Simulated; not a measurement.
# How the cohesive energy of Hg₃S₂F₂ (I2₁3, No. 199; start COD 1528807) moves with the method

No measured value is used here.

```tsv
level (code)	value (eV/atom)	cell (Å³/atom)
LDA	2.87	18.10
PBE	2.05	21.16
PBEsol	2.39	19.22
r²SCAN	2.19	19.56
```

Density-functional levels without +SOC have no spin–orbit coupling, which shifts binding energies of heavy elements. LDA, PBE, PBEsol, r²SCAN: the relaxation could not lower the start's symmetry, so the cell can be a saddle point above a distorted one. Each level is taken at its own relaxed cell. Cutoffs differ between the levels. The program's density-functional and Hartree–Fock values are scalar-relativistic unless marked +SOC, with PAW data made under PBE.

The program is a code for electronic structure.
